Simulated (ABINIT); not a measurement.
```
CELL_PARAMETERS angstrom
      3.20968     0.00000     0.00000
      0.00000     3.20968     0.00000
      0.00000     0.00000     3.20968
ATOMIC_POSITIONS crystal
  In 0.00000 0.00000 0.00000
  Rh 0.50000 0.50000 0.50000
```

Method: PBEsol, norm-conserving pseudopotentials (PseudoDojo nc-sr-04 PBEsol standard) (plane waves; ABINIT 10.0.3).

The set-up and first iterations of an ABINIT log for InRh (Pm-3m, 2 atoms in the cell):

```
 DATASET    1 : space group Pm -3 m (#221); Bravais cP (primitive cubic)

 DATASET    2 : space group Pm -3 m (#221); Bravais cP (primitive cubic)

 -outvars: echo values of preprocessed input variables --------
            acell      6.0654161742E+00  6.0654161742E+00  6.0654161742E+00 Bohr
             ecut      4.40000000E+01 Hartree
           enunit           2
           getden1          0
           getden2          1
             iscf1          7
             iscf2         -2
              ixc     -116133
           jdtset        1    2
           kptopt1          1
           kptopt2         -5
         kptrlatt       10    0    0      0   10    0      0    0   10
          kptrlen1     6.06541617E+01
          kptrlen2     3.00000000E+01
            natom           2
            nband1         21
            nband2         25
           nbdbuf1          0
           nbdbuf2          2
           ndtset           2
   [... lines left out ...]
           tolwfr1     0.00000000E+00
           tolwfr2     1.00000000E-12
           tsmear      7.34986000E-03 Hartree
            typat      1  2
             xred      0.0000000000E+00  0.0000000000E+00  0.0000000000E+00
                       5.0000000000E-01  5.0000000000E-01  5.0000000000E-01
            znucl       49.00000   45.00000

== DATASET  1 ==================================================================

 Real(R)+Recip(G) space primitive vectors, cartesian coordinates (Bohr,Bohr^-1):
 R(1)=  6.0654162  0.0000000  0.0000000  G(1)=  0.1648691  0.0000000  0.0000000
 R(2)=  0.0000000  6.0654162  0.0000000  G(2)=  0.0000000  0.1648691  0.0000000
 R(3)=  0.0000000  0.0000000  6.0654162  G(3)=  0.0000000  0.0000000  0.1648691
 Unit cell volume ucvol=  2.2314225E+02 bohr^3
 Angles (23,13,12)=  9.00000000E+01  9.00000000E+01  9.00000000E+01 degrees

 getcut: wavevector=  0.0000  0.0000  0.0000  ngfft=  40  40  40
         ecut(hartree)=     44.000   => boxcut(ratio)=   2.20855

12 -116133 2 -1 1940                          pspcod,pspxc,lmax,lloc,mmax
     nproj     2     2     2

12 -116133 2 -1 1568                          pspcod,pspxc,lmax,lloc,mmax
     nproj     2     2     2

   1.40075596E+03                                ecore*ucvol(ha*bohr**3)

 newkpt: prtvol=0 or 1, do not print more k-points.
_setup2: Arith. and geom. avg. npw (full set) are    3110.061    3110.049
--- !BeginCycle
solver: {iscf: 7, nstep: 100, nline: 4, wfoptalg: 0, }
tolerances: {tolvrs: 1.00E-10, }
...

     iter   Etot(hartree)      deltaE(h)  residm     vres2
 ETOT  1  -183.20679093916    -1.832E+02 5.876E-01 1.091E+02
 ETOT  2  -183.40562399640    -1.988E-01 3.061E-01 8.190E+02
 ETOT  3  -183.53966508836    -1.340E-01 1.858E-02 3.039E+01
 ETOT  4  -183.54458966581    -4.925E-03 2.274E-02 2.441E-01
 ETOT  5  -183.54462717153    -3.751E-05 6.722E-03 5.073E-03
```

Q: How does the run end?

A: The self-consistent ground state (dataset 1) converges in 10 steps, so its energy and stress stand. The band calculation at fixed density (dataset 2) stops at its limit of 100 iterations with a largest residual of 1.189E-07, above the tolerance of 1E-12, so the band structure isn't fully converged. The log goes on:

```
 ETOT  6  -183.54462775369    -5.822E-07 3.990E-03 3.895E-04
 ETOT  7  -183.54462781787    -6.418E-08 2.833E-03 2.313E-06
 ETOT  8  -183.54462781826    -3.950E-10 1.074E-03 1.300E-08
 ETOT  9  -183.54462781827    -4.690E-12 1.375E-03 8.119E-10
 ETOT 10  -183.54462781827     1.137E-12 4.761E-04 1.296E-12
 At SCF step   10       vres2   =  1.30E-12 < tolvrs=  1.00E-10 =>converged.

 Cartesian components of stress tensor (hartree/bohr^3)
  sigma(1 1)=  8.98027347E-05  sigma(3 2)=  0.00000000E+00
  sigma(2 2)=  8.98027347E-05  sigma(3 1)=  0.00000000E+00
  sigma(3 3)=  8.98027347E-05  sigma(2 1)=  0.00000000E+00

 ----iterations are completed or convergence reached----

 reduced coordinates (array xred) for    2 atoms
       0.000000000000      0.000000000000      0.000000000000
       0.500000000000      0.500000000000      0.500000000000
 cartesian forces (eV/Angstrom) at end:
    1     -0.00000000000000    -0.00000000000000    -0.00000000000000
    2     -0.00000000000000    -0.00000000000000    -0.00000000000000
 frms,max,avg= 0.0000000E+00 0.0000000E+00   0.000E+00  0.000E+00  0.000E+00 e/A
 length scales=  6.065416174200  6.065416174200  6.065416174200 bohr
              =  3.209680000000  3.209680000000  3.209680000000 angstroms
   [... lines left out ...]
 Fermi (or HOMO) energy (hartree) =   0.45648   Average Vxc (hartree)=  -0.48841
 Fermi (or HOMO) energy (eV) =  12.42157   Average Vxc (eV)= -13.29023
total_energy        : -1.83544627818267E+02
-Cartesian components of stress tensor (GPa)         [Pressure= -2.6421E+00 GPa]
 Unit cell volume ucvol=  2.2314225E+02 bohr^3
   [... lines left out ...]
  5.69E-13  5.88E-13  9.50E-13  6.41E-13  9.27E-13  9.81E-13  7.90E-13  7.18E-13
   [... 6 lines left out ...]

 scprqt:  WARNING -
  nstep=  100 was not enough non-SCF iterations to converge;
  maximum residual=  1.189E-07 exceeds tolwfr=  1.000E-12

 ----iterations are completed or convergence reached----

 reduced coordinates (array xred) for    2 atoms
       0.000000000000      0.000000000000      0.000000000000
       0.500000000000      0.500000000000      0.500000000000

 Calculation completed.
```

The starting cell comes from a database of computed structures (which also holds hypothetical and non-ambient phases and stackings), without a prior relaxation at this level.

The run was DFT, PBEsol, plane waves, norm-conserving pseudopotentials (PseudoDojo nc-sr-04 PBEsol standard). Main settings of its input:

```
key                                       value
----------  -----------------------------------
pseudos                        [In.upf, Rh.upf]
ecut                                      44 Ha
ixc                                     -116133
occopt                                        7
tsmear                            0.00734986 Ha
ngkpt                                  10 10 10
nshiftk                                       1
shiftk                                    0 0 0
potentials  PseudoDojo nc-sr-04 PBEsol standard
nband                                        21
kptopt                                        1
nstep                                       100
```
